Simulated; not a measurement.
Start of a relaxation of (Ru,Os) alloy cell OsRu7 (hexagonal close-packed start), prepared with a machine-learned potential:

```
CELL_PARAMETERS angstrom
      1.37011    -7.11944    -4.31648
     -1.37023     7.11977    -4.31707
      6.85007     2.37288     4.31678
ATOMIC_POSITIONS crystal
  Ru 0.54086 0.37368 0.16678
  Ru 0.29044 0.49903 0.04135
  Ru 0.79156 0.99977 0.04066
  Ru 0.29104 0.99973 0.54157
  Ru 0.54139 0.62451 0.41657
  Ru 0.04195 0.12477 0.41649
  Ru 0.28987 0.74956 0.29051
  Ru 0.79114 0.25021 0.29084
  Os 0.04305 0.87668 0.16657
  Os 0.54146 0.12584 0.91646
  Ru 0.29259 0.24955 0.79168
  Ru 0.54177 0.87538 0.66754
  Ru 0.04191 0.37523 0.66670
  Ru 0.79217 0.50045 0.54170
  Ru 0.04137 0.62488 0.91810
  Ru 0.79214 0.75023 0.79280
  Ru 0.45768 0.12483 0.33363
  Os 0.20774 0.25039 0.20885
  Ru 0.70936 0.75075 0.20816
  Ru 0.20912 0.75086 0.70888
  Ru 0.45838 0.37493 0.58233
  Ru 0.95788 0.87446 0.58327
  Ru 0.20769 0.49925 0.45644
  Ru 0.70786 0.99962 0.45806
  Ru 0.95858 0.62546 0.33222
  Ru 0.45960 0.87602 0.08298
  Ru 0.20856 0.00044 0.95880
  Ru 0.45771 0.62441 0.83328
  Ru 0.95913 0.12589 0.83417
  Ru 0.70889 0.25012 0.70958
  Os 0.95796 0.37272 0.08376
  Ru 0.70918 0.50034 0.95929
```

Computed with PBE (plane waves to 420 eV, PAW). No spin–orbit coupling; the runs are not spin-polarised. Its k-point mesh 5×5×5, Fermi–Dirac width 0.05 eV.

Held fixed: nothing of the cell; free forces relaxed under 0.03 eV/Å.

**Question.** What does it relax into, and how much energy is released?

**Answer.** The energy falls by 0.110 eV, and the end has space group P1.

```
CELL_PARAMETERS angstrom
      1.36327    -7.07864    -4.30240
     -1.36332     7.07873    -4.30257
      6.81149     2.35855     4.30249
ATOMIC_POSITIONS crystal
  Ru 0.54141 0.37467 0.16709
  Ru 0.29094 0.49930 0.04098
  Ru 0.79146 0.99961 0.04049
  Ru 0.29154 0.00031 0.54222
  Ru 0.54211 0.62506 0.41704
  Ru 0.04225 0.12514 0.41758
  Ru 0.29143 0.75028 0.29157
  Ru 0.79135 0.25029 0.29192
  Os 0.04224 0.87551 0.16678
  Os 0.54187 0.12536 0.91687
  Ru 0.29163 0.24995 0.79094
  Ru 0.54163 0.87442 0.66654
  Ru 0.04185 0.37511 0.66640
  Ru 0.79213 0.50045 0.54207
  Ru 0.04149 0.62468 0.91696
  Ru 0.79102 0.74989 0.79148
  Ru 0.45819 0.12484 0.33408
  Os 0.20829 0.25018 0.20869
  Ru 0.70871 0.75033 0.20842
  Ru 0.20864 0.75006 0.70823
  Ru 0.45888 0.37541 0.58323
  Ru 0.95786 0.87455 0.58360
  Ru 0.20808 0.49983 0.45785
  Ru 0.70819 0.99982 0.45802
  Ru 0.95900 0.62578 0.33373
  Ru 0.45928 0.87559 0.08366
  Ru 0.20794 0.00009 0.95795
  Ru 0.45739 0.62406 0.83267
  Ru 0.95840 0.12491 0.83235
  Ru 0.70824 0.24954 0.70810
  Os 0.95830 0.37459 0.08388
  Ru 0.70824 0.50039 0.95861
```
